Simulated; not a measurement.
Consider CsPbCl$_{3}$ in the cubic perovskite structure (space group Pm-3m, No. 221; a = 5.5209 Å). Axes: x, y, z lie along the cube axes.

The values are results of LDA/PAW, no spin-orbit coupling, not measurements.

It is then changed as follows: an isotropic linear strain of −2.40 %, atoms relaxed at fixed cell.

Q: Predict the stress tensor and what it implies for the stiffness.

A: Stress of the strained cell less that of the base (GPa, compression positive):
```
   2.56    0.00    0.00
   0.00    2.56    0.00
   0.00    0.00    2.56
```

Then B = −ΔP/(ΔV/V₀) with ΔV/V₀ = -0.0703 gives secant stiffness values (nonlinear terms included at this strain): B ≈ 36 GPa.

As a check, the harmonic strain energy −½ V₀ Δσ:ε is 19 meV/atom; the computed energy rise is 18 meV/atom.

Stability against distortions was not tested. Many cubic perovskites are stable only at high temperature; tilts and polar distortions were not tested. This is not the structure that CsPbCl3 has at room temperature and ambient pressure.
